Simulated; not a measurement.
Take W in the bcc (W type) structure (space group Im-3m, No. 229; a = 3.184 Å; relaxed with 0.1 eV smearing) as the base. Axes: x, y, z lie along the cube axes.

All numbers come from PBE/PAW, spin-orbit coupling left out.

Modification: uniaxial strain ε_zz = −3.00 %, all other strain components held at zero, atoms relaxed at fixed cell.

Question: Predict the stress tensor and what it implies for the stiffness.

Answer: Stress of the strained cell less that of the base (GPa, compression positive):
```
    6.5     0.0     0.0
    0.0     6.5     0.0
    0.0     0.0    16.9
```

Then −Δσ_ii/ε with ε = -0.0300 gives secant stiffness values (nonlinear terms included at this strain): C33 ≈ 565 GPa, C13 ≈ 217 GPa and C23 ≈ 217 GPa.

As a check, the harmonic strain energy −½ V₀ Δσ:ε is 26 meV/atom; the computed energy rise is 25 meV/atom.

No phonon test of stability was made. The final runs are not spin-polarised.
